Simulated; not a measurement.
Several settings converged on a (001) slab of Cd(GaTe2)2 (cut from a parent of space group no. 82; 14 atoms in the cell)

```xyz
14
Lattice="6.2372 0.0000 0.0000 0.0000 6.2372 0.0000 0.0000 0.0000 24.3070" Properties=species:S:1:pos:R:3 pbc="T T T"
Cd     0.0000     0.0000    17.3070
Ga     3.1186     0.0000     8.3473
Ga     3.1186     3.1186    17.3070
Te     1.4143     4.7102     9.6946
Te     1.5917     1.7043     7.0000
Te     4.8229     1.5269     9.6946
Te     4.6455     4.5329     7.0000
Cd     3.1186     3.1186    11.3339
Ga     0.0000     3.1186    14.3204
Ga     0.0000     0.0000    11.3339
Te     4.5329     1.5917    15.6677
Te     4.7102     4.8229    12.9731
Te     1.7043     4.6455    15.6677
Te     1.5269     1.4143    12.9731
```

Base method: PBEsol, default PAW files made with PBE (plane waves).

Base settings: basis.ecutwfc = 420 eV; kpoints.mp_grid.grid = 2 2 1; hamiltonian.xc = pbesol; hamiltonian.pseudopotentials = {kind: paw} (the program's default PAW files); scf.occupations.method = fermi_dirac; scf.occupations.width = 0.02 eV.

The count of work is k-points × plane waves × bands × iterations; it is no time. Core times come from one kind of shared machine, to one figure; runs under 30 s give none.

**The vacuum**

The mesh stays at the base's, so the ladder's end is converged at best in this setting alone.

Only quantities that move along the ladder and can be compared are tabulated.

| vacuum between outermost atoms (Å) | free energy less the last step's (meV/atom) | largest difference of a force vector from the last step's (eV/Å) | count of work / last | core time / last (rough) |
|---|---|---|---|---|
| 3.0 | -127.30 | 1.111 | 0.28 | – |
| 4.0 | -32.96 | 0.418 | 0.38 | – |
| 5.0 | -9.63 | 0.084 | 0.44 | – |
| 6.0 | -5.24 | 0.068 | 0.44 | 0.4 |
| 7.0 | -4.03 | 0.055 | 0.47 | 0.5 |
| 10.0 | -2.20 | 0.029 | 0.50 | 0.5 |
| 14.0 | -1.16 | 0.015 | 0.60 | 0.6 |
| 20.0 | -0.48 | 0.006 | 0.82 | 0.9 |
| 30.0 | 0.00 | 0.000 | 1.0 | 1 |

State of the free energy at the end of the ladder: still drifting one way, by 1.2 meV/atom over the last two steps, so the last step is no safe reference.

**The k-point mesh**

Only quantities that move along the ladder and can be compared are tabulated.

```tsv
kpoints.mp_grid.grid	free energy less the last step's (meV/atom)	largest difference of a force vector from the last step's (eV/Å)	count of work / last	core time / last (rough)
1 1 1	124.39	0.924	0.030	–
2 2 1	6.36	0.183	0.084	0.04
3 3 1	1.92	0.043	0.10	0.07
4 4 1	0.57	0.049	0.19	0.1
5 5 1	-0.31	0.022	0.25	0.2
6 6 1	0.21	0.013	0.38	0.3
7 7 1	-0.17	0.007	0.48	0.4
9 9 1	0.04	0.005	0.79	0.8
10 10 1	0.00	0.000	1.0	1
```

Coarsest kpoints.mp_grid.grid that holds the free energy within 0.5 meV/atom of the last step, with all finer ones: 5 5 1, at 0.25 of the last step's count of work and about 0.2 of the last step's time; the step before is off by 0.57 meV/atom.

**The plane-wave cutoff**

The mesh stays at the base's, so the ladder's end is converged at best in this setting alone.

Only quantities that move along the ladder and can be compared are tabulated.

| basis.ecutwfc | free energy less the last step's (meV/atom) | largest difference of a force vector from the last step's (eV/Å) | count of work / last | core time / last (rough) |
|---|---|---|---|---|
| 210 eV | 5685.44 | 0.174 | 0.14 | – |
| 250 eV | 1068.38 | 0.102 | 0.16 | – |
| 295 eV | 114.59 | 0.023 | 0.21 | – |
| 355 eV | 3.73 | 0.003 | 0.28 | 0.2 |
| 420 eV | 1.27 | 0.001 | 0.35 | 0.3 |
| 505 eV | 0.27 | 0.000 | 0.47 | 0.4 |
| 630 eV | 0.09 | 0.000 | 0.65 | 0.6 |
| 840 eV | 0.00 | 0.000 | 1.0 | 1 |

Coarsest basis.ecutwfc that holds the forces within 0.005 eV/Å of the last step, with all finer ones: 355 eV, at 0.28 of the last step's count of work and about 0.2 of the last step's time; the step before is off by 0.023 eV/Å.

Coarsest basis.ecutwfc that holds the free energy within 1 meV/atom of the last step, with all finer ones: 505 eV, at about 0.4 of the last step's time; the step before is off by 1.3 meV/atom.

On the base run: the starting cell comes from a database of computed structures (which also holds hypothetical and non-ambient phases and stackings), without a prior relaxation at this level. The slab is cut from that crystal, and its faces are unrelaxed. Its lattice was rescaled by up to half a per cent. Spin polarisation is off, though cut faces can carry moments; the slab shows no gap. The two faces of this cut differ, and no dipole correction was used. In the base run, forces exceed 1 eV/Å. Without a gap this mesh is coarse (it stands for a supercell whose shortest in-plane vector is 12 Å).

Left out of this page: 1 run of the series outside the window shown, repeating another row's setting, or not comparable; 1 run of the series stopped by limits of time or memory.

Keys are those of the program.
